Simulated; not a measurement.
Faces of orthorhombic GeSe in 1x1 cells, as slabs relaxed from ideal cuts; for each face the lowest of the symmetric, stoichiometric cuts and spin starts that were computed. The slabs start with the symmetry of their cuts, which can hold the relaxation back; real faces may buckle, or reconstruct in larger cells. No spin-orbit coupling, no Hubbard U.

Calculation: PBE with D3(BJ) dispersion (plane waves to 420 eV, PAW).

| face | cell area (Å²) | outermost plane spacing of the ideal cut (Å) | γ unrelaxed (J/m²) | γ relaxed (J/m²) | ionisation potential, top face (eV) |
|---|---|---|---|---|---|
| (010) | 48.56 | 1.94 | 0.81 | 0.65 | (withheld) |
| (011) (8 Ge–Se bonds formed; Se ended outermost) | 64.55 | 0.33 | 0.73 | 0.43 | – |
| (100) | 17.17 | 0.24 | 0.31 | 0.30 | – |
| (101) (12 Ge–Se bonds formed; 8 Ge–Se bonds broke) | 45.87 | 0.49 | 1.09 | 0.48 | – |
| (110) (4 Ge–Ge, 4 Ge–Se bonds formed; 2 Ge–Se bonds broke) | 51.50 | 0.08 | 1.42 | 0.60 | – |
| (111) (8 Ge–Se bonds formed; Se ended outermost) | 66.79 | 0.38 | 0.71 | 0.47 | – |

### Question
What belongs in the gaps?

### Answer

- (010), ionisation potential, top face (eV): 5.06
